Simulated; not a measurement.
Start from Zr in the hcp (Mg type) structure (space group P6_3/mmc, No. 194).

```xyz
2
Lattice="3.2313 0.0000 0.0000 -1.6157 2.7984 0.0000 0.0000 0.0000 5.1730" Properties=species:S:1:pos:R:3 pbc="T T T"
Zr     0.0000     1.8656     3.8798
Zr     1.6157     0.9328     1.2933
```

Cartesian axes are those of the cell as printed.

All numbers come from PBE/PAW, without spin-orbit coupling.

The change: a free-standing slab of 4 layers (4 atoms, 1 a layer) is cut normal to the z axis, with 15 Å of vacuum and the in-plane cell held at bulk.

### Question
What does the calculation give for the excess energy per area of both faces after the change?

### Answer
The excess energy per area of both faces (slab less bulk energy over the cell's area: twice a surface energy) comes out as 3.2 J/m² (uncertain by up to 0.07 J/m²).

### Question
Estimate the effect on the change of the spacing d12 from its bulk value of 2.587 Å.

### Answer
The change of the spacing d12 from its bulk value of 2.587 Å is -6.4 %.

Slab and bulk use different k-meshes, which limits the precision of the excess energy. Stability against distortions was not tested. All final runs are without spin polarisation.
